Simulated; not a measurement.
Band offset of Si/ZnS (110) on Si by the potential line-up, from a (110) superlattice of 7 layers of Si and 7 of ZnS (Si in the diamond structure, ZnS in zinc blende), in-plane lattice that of Si strained by -1 %; the cell holds Si14Zn7S7. Offsets are the edge of ZnS less that of Si.

Levels used, each named beside its values: PBE (plane waves to 420 eV, PAW); HSE06 (plane waves to 420 eV, PAW); HSE06 with spin-orbit coupling (plane waves to 420 eV, PAW). Geometries and values that name no level are of the first. Values not marked SOC have no spin–orbit coupling; PBE gaps are too small against experiment. Its k-point mesh 6×5×1, Fermi–Dirac width 0.01 eV. HSE06 ran on meshes of its own (5×3×1, 5×4×5, 5×3×4); its edges and gaps are taken over the mesh and over extra points off it, mostly where PBE has its edges.

```tsv
quantity (eV)	Si	ZnS
valence edge over the bulk's mean potential (HSE06)	4.506	1.541
conduction edge over the same (HSE06)	5.537	4.783
```

In the superlattice the mean electrostatic potential energy in ZnS lies +1.211 eV against that in Si (PBE).

Problem. Work out the offsets and the type of alignment.

Solution. Valence: 1.541 − (4.506) + (+1.211) = -1.75 eV. Conduction: 4.783 − (5.537) + (+1.211) = +0.46 eV. The junction is type I (straddling).
